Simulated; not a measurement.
For TeO2 (P2₁2₁2₁, No. 19), PBE-D3(BJ) (plane waves, PAW) gives:

```
Property                        Value
---------------------  --------------
volume per atom         15.35 Å³/atom
cohesive energy          4.07 eV/atom
enthalpy of formation  -1.031 eV/atom
```

Task: What does r²SCAN+rVV10 (PAW) give for the same quantities?

Result: 
- equilibrium volume per atom: 15.14 Å³/atom (shrinks by 1.4 %)
- cohesive energy: 3.85 eV/atom (decreases by 0.22 eV/atom)
- formation enthalpy: -1.115 eV/atom (moves by -0.084 eV/atom)

For comparison: equilibrium volume per atom 15.13 Å³/atom (measured, 296 K, copied from a table, unchecked, not corrected to a static lattice; as tabulated in doi:10.1107/S2414314617017576).

Changes are worked out from the printed values.

Unless a cell is named, each level is at its own relaxed cell (PBE-D3(BJ) 15.35, r²SCAN+rVV10 15.14 Å³/atom).

Levels without +SOC leave out spin–orbit coupling, which shifts energies and cells of such heavy elements.

The program's density-functional and Hartree–Fock values are scalar-relativistic unless marked +SOC, with PAW data made under PBE.
